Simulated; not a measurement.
Cell and atoms of liquid or glassy (it is in mid-quench) Si₂₄O₄₇F₂: The frame is taken from the quench, at a set temperature of 2320 K (mean kinetic temperature of the ramp that ends there 2210 K), run with the CHGNet potential and a short-range wall. O and F atoms were pushed apart under 1.9 Å during the dynamics, to hinder bonds among them. The volume is set by the preparation, not predicted. It is a model cell: composition and starting density were chosen by hand, and all elements were melted together. The stretch lasted under a few ps.

```yaml
crystal:
  lattice:
    - [10.34942, 0.00000, 0.00000]
    - [0.00000, 10.34942, 0.00000]
    - [0.00000, 0.00000, 10.34942]
  atoms:
    - { symbol: Si, position: [0.47438, 0.07902, 0.75012] }
    - { symbol: Si, position: [0.78477, 0.46059, 0.57398] }
    - { symbol: Si, position: [0.56488, 0.81894, 0.66270] }
    - { symbol: Si, position: [0.18185, 0.89784, 0.31625] }
    - { symbol: Si, position: [0.28198, 0.74818, 0.57157] }
    - { symbol: Si, position: [0.82574, 0.73527, 0.07088] }
    - { symbol: Si, position: [0.83023, 0.75106, 0.56992] }
    - { symbol: Si, position: [0.89818, 0.88920, 0.32374] }
    - { symbol: Si, position: [0.20370, 0.94155, 0.79732] }
    - { symbol: Si, position: [0.05933, 0.11176, 0.45286] }
    - { symbol: Si, position: [0.91634, 0.87327, 0.83976] }
    - { symbol: Si, position: [0.01486, 0.29150, 0.66129] }
    - { symbol: Si, position: [0.61025, 0.32495, 0.79586] }
    - { symbol: Si, position: [0.56044, 0.41732, 0.38245] }
    - { symbol: Si, position: [0.35924, 0.96651, 0.06141] }
    - { symbol: Si, position: [0.71010, 0.25338, 0.16732] }
    - { symbol: Si, position: [0.69181, 0.11041, 0.92549] }
    - { symbol: Si, position: [0.92890, 0.45330, 0.08645] }
    - { symbol: Si, position: [0.11168, 0.35624, 0.31516] }
    - { symbol: Si, position: [0.13866, 0.41497, 0.90961] }
    - { symbol: Si, position: [0.39429, 0.47367, 0.96012] }
    - { symbol: Si, position: [0.55000, 0.73474, 0.96734] }
    - { symbol: Si, position: [0.30730, 0.27349, 0.11993] }
    - { symbol: Si, position: [0.34916, 0.50885, 0.45965] }
    - { symbol: O, position: [0.27048, 0.91584, 0.94139] }
    - { symbol: O, position: [0.91314, 0.73425, 0.93434] }
    - { symbol: O, position: [0.49538, 0.37665, 0.87360] }
    - { symbol: O, position: [0.67068, 0.75859, 0.58898] }
    - { symbol: O, position: [0.38165, 0.15154, 0.07509] }
    - { symbol: O, position: [0.88954, 0.59628, 0.14499] }
    - { symbol: O, position: [0.89058, 0.80937, 0.70340] }
    - { symbol: O, position: [0.91991, 0.03155, 0.39912] }
    - { symbol: O, position: [0.20359, 0.79534, 0.44163] }
    - { symbol: O, position: [0.09043, 0.39070, 0.75091] }
    - { symbol: O, position: [0.21849, 0.27139, 0.24409] }
    - { symbol: O, position: [0.89330, 0.77433, 0.44007] }
    - { symbol: O, position: [0.04646, 0.85964, 0.24090] }
    - { symbol: O, position: [0.42842, 0.78826, 0.56871] }
    - { symbol: O, position: [0.45250, 0.39002, 0.51332] }
    - { symbol: O, position: [0.78986, 0.36105, 0.08096] }
    - { symbol: O, position: [0.71331, 0.45833, 0.43247] }
    - { symbol: O, position: [0.53375, 0.74889, 0.79100] }
    - { symbol: O, position: [0.49260, 0.59291, 0.97485] }
    - { symbol: O, position: [0.82000, 0.99961, 0.87874] }
    - { symbol: O, position: [0.72724, 0.25960, 0.88476] }
    - { symbol: O, position: [0.84174, 0.86843, 0.13823] }
    - { symbol: O, position: [0.05051, 0.43435, 0.20073] }
    - { symbol: O, position: [0.02498, 0.27728, 0.41765] }
    - { symbol: O, position: [0.32519, 0.91722, 0.20662] }
    - { symbol: O, position: [0.27841, 0.59157, 0.56968] }
    - { symbol: O, position: [0.88432, 0.32682, 0.59097] }
    - { symbol: O, position: [0.68818, 0.70095, 0.01215] }
    - { symbol: O, position: [0.51441, 0.22227, 0.67918] }
    - { symbol: O, position: [0.70111, 0.12505, 0.09530] }
    - { symbol: O, position: [0.87288, 0.58454, 0.54750] }
    - { symbol: O, position: [0.27084, 0.50790, 0.87794] }
    - { symbol: O, position: [0.54760, 0.97227, 0.65227] }
    - { symbol: O, position: [0.57815, 0.32254, 0.24683] }
    - { symbol: O, position: [0.45091, 0.55104, 0.35045] }
    - { symbol: O, position: [0.40331, 0.39555, 0.10450] }
    - { symbol: O, position: [0.22432, 0.43511, 0.40823] }
    - { symbol: O, position: [0.19454, 0.31158, 0.99920] }
    - { symbol: O, position: [0.08462, 0.13851, 0.61715] }
    - { symbol: O, position: [0.22257, 0.81216, 0.70524] }
    - { symbol: O, position: [0.67061, 0.44096, 0.69564] }
    - { symbol: O, position: [0.32251, 0.05925, 0.76396] }
    - { symbol: O, position: [0.01172, 0.48858, 0.97403] }
    - { symbol: O, position: [0.15995, 0.03134, 0.39429] }
    - { symbol: O, position: [0.48096, 0.87228, 0.01183] }
    - { symbol: O, position: [0.55268, 0.07538, 0.88808] }
    - { symbol: O, position: [0.05813, 0.96577, 0.84359] }
    - { symbol: F, position: [0.72941, 0.90891, 0.35312] }
    - { symbol: F, position: [0.81943, 0.27065, 0.29034] }
```

The numbers are results of PBE, scalar-relativistic without spin-orbit coupling (plane waves to 420 eV, PAW), not measurements. Sampling: the zone centre alone; Fermi-Dirac width 0.1 eV; no spin polarisation.

### Question
What static pressure (without the ions' kinetic part) does the frame have on this sampling and cutoff?

### Answer
-1.18 GPa

### Question
What forces act on the atoms?

### Answer

| atom | Fx | Fy | Fz |
|---|---|---|---|
| Si1 | 1.59 | 1.27 | -3.81 |
| Si2 | -2.13 | -0.98 | 0.61 |
| Si3 | -7.97 | 2.03 | -0.37 |
| Si4 | 1.74 | -2.28 | -0.97 |
| Si5 | 0.50 | 0.85 | 0.15 |
| Si6 | 3.34 | -3.02 | 0.10 |
| Si7 | -1.60 | -3.54 | 2.35 |
| Si8 | -3.17 | 0.26 | -1.58 |
| Si9 | 3.56 | -0.56 | 1.20 |
| Si10 | -8.44 | 4.21 | 1.91 |
| Si11 | 0.68 | 0.76 | 2.99 |
| Si12 | 1.53 | -2.35 | -2.32 |
| Si13 | -0.31 | 0.02 | -5.61 |
| Si14 | -0.91 | 1.09 | 0.72 |
| Si15 | 0.39 | 0.14 | -0.49 |
| Si16 | 1.74 | 5.68 | 5.41 |
| Si17 | 5.94 | -1.79 | 2.92 |
| Si18 | -4.67 | 0.72 | 8.25 |
| Si19 | 3.15 | 2.27 | 1.96 |
| Si20 | -0.12 | 3.41 | -2.51 |
| Si21 | 5.14 | -1.33 | 1.02 |
| Si22 | -2.83 | 1.92 | -4.06 |
| Si23 | -1.62 | 1.39 | -1.17 |
| Si24 | 0.31 | -3.00 | 0.64 |
| O25 | -1.04 | 0.59 | 0.91 |
| O26 | 0.40 | 3.30 | -1.44 |
| O27 | -2.68 | 1.38 | 2.15 |
| O28 | 7.22 | -2.61 | -3.74 |
| O29 | 0.51 | -5.83 | -0.71 |
| O30 | -2.16 | 1.93 | -1.02 |
| O31 | -0.08 | 0.05 | -2.07 |
| O32 | 2.53 | 1.43 | 1.11 |
| O33 | 0.16 | 0.96 | -1.57 |
| O34 | -0.19 | -1.29 | 1.07 |
| O35 | 1.03 | -2.73 | -0.42 |
| O36 | 2.56 | 2.39 | -3.97 |
| O37 | 1.08 | 0.72 | 1.90 |
| O38 | 1.90 | 0.15 | 0.05 |
| O39 | 1.20 | 0.37 | -2.04 |
| O40 | 2.51 | 1.70 | -0.48 |
| O41 | -2.71 | -1.21 | -0.28 |
| O42 | 0.58 | -0.62 | 5.30 |
| O43 | -2.05 | -0.03 | 1.04 |
| O44 | -2.41 | 1.02 | 0.33 |
| O45 | -0.65 | -0.89 | -2.12 |
| O46 | 0.05 | 1.08 | 3.31 |
| O47 | -2.40 | -0.23 | -1.03 |
| O48 | 1.47 | -3.01 | 0.19 |
| O49 | -3.21 | -0.08 | 2.03 |
| O50 | -0.12 | 0.87 | 1.15 |
| O51 | -0.85 | 0.74 | 1.48 |
| O52 | 0.58 | 0.27 | 0.70 |
| O53 | 1.86 | -0.67 | 3.60 |
| O54 | -0.91 | -3.03 | -3.43 |
| O55 | -0.43 | 1.29 | 3.05 |
| O56 | -3.06 | -0.14 | 0.02 |
| O57 | 0.25 | 2.06 | 1.72 |
| O58 | 1.27 | -0.32 | 1.02 |
| O59 | 2.43 | -0.12 | -1.45 |
| O60 | -1.36 | 1.69 | -1.64 |
| O61 | -3.25 | -0.85 | -1.64 |
| O62 | 0.55 | -3.00 | 1.30 |
| O63 | -1.94 | 2.78 | -0.03 |
| O64 | -1.12 | 1.05 | 0.36 |
| O65 | 1.87 | -0.64 | -0.37 |
| O66 | -2.58 | -0.88 | -0.52 |
| O67 | 4.13 | -0.57 | -6.81 |
| O68 | 6.09 | -1.89 | -2.23 |
| O69 | 1.46 | -0.82 | 1.37 |
| O70 | -2.03 | -0.87 | -0.26 |
| O71 | -2.13 | -0.97 | -1.04 |
| F72 | 1.44 | -0.06 | -0.86 |
| F73 | -1.62 | -1.64 | -1.32 |
(forces in eV/Å)
